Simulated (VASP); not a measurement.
Ir: energy against volume

Ir (fcc, Fm-3m, 14.081 Å³/atom and stress up to 0.10 GPa in the relaxed cell, cube axes along x, y and z) under an equal strain ε along all three axes. PBEsol in VASP (plane waves, PAW), 480 eV, 20×20×20 Γ-centred mesh, Methfessel-Paxton smearing 0.10 eV.

Here V stands for volume and E for E less E0.

| volume (Å³/atom) | E less E0 (meV/atom) | pressure (GPa) |
|---|---|---|
| 12.851 | ? | ? |
| 13.253 | 67.16 | 27.49 |
| 13.457 | 37.02 | 19.76 |
| 13.663 | 16.14 | 12.61 |
| 13.871 | 3.96 | 6.00 |
| 14.081 | 0.00 | -0.10 |
| 14.293 | 3.76 | -5.72 |
| 14.508 | 14.77 | -10.89 |
| 14.724 | 32.60 | -15.65 |
| 14.943 | 56.83 | -20.01 |

Fit E of the 9 rows that show it with the third-order Birch-Murnaghan form, a cubic in V^(-2/3). With u = V^(-2/3) - 0.172, the rows have u = 0.006563, 0.004753, 0.002972, 0.001219, -0.000508, -0.002208, -0.003889, -0.005538, -0.007168. Least squares gives E = 0.359 + 1353.69·u + 1317743·u² + 4127182·u³. Residuals (row less fit): -0.009, 0.015, 0.010, -0.015, -0.011, 0.010, -0.012, 0.024, -0.012; standard error 0.018 (degrees of freedom: 5). Its minimum lies at u = -0.000515, so V0 = (0.171485)^(-3/2) = 14.08. There d²E/du² = 2623000 and d³E/du³ = 2.476e7, so B0 = (4/9) × 14.08^(-7/3) × 2623000 × 0.160218 = 390 GPa (the last factor turns the table's units into GPa).

Q: Estimate the missing E (V = 12.851); what did the run itself give?

A: u = 0.010267, so E = 0.359 + 1353.69 × 0.010267 + 1317743 × 0.010267² + 4127182 × 0.010267³ = 157.629 meV/atom. The calculation gives 157.47 meV/atom, 0.159 meV/atom below the prediction (0.1 % of the range of E in the table). The row lies outside the fitted rows, so this is an extrapolation. From the scatter of the fitted rows alone, a prediction at this place has a standard error of 0.089 meV/atom, so the miss is 1.8 times that.

In a metal these values are sensitive to mesh and smearing; energies are taken to zero smearing, stresses follow the free energy. The runs aren't spin-polarised. Spin-orbit coupling is left out, which can shift these values for the heavy elements here. Other structures, which can take over under pressure, weren't tried. The same form fitted to the pressure column gives B0' = 5.1. Rows are the converged runs of the series near zero and its far end; series whose fitted rows scatter by over a few per cent of the range, as at a crossing or softening among them, aren't shown in this form.
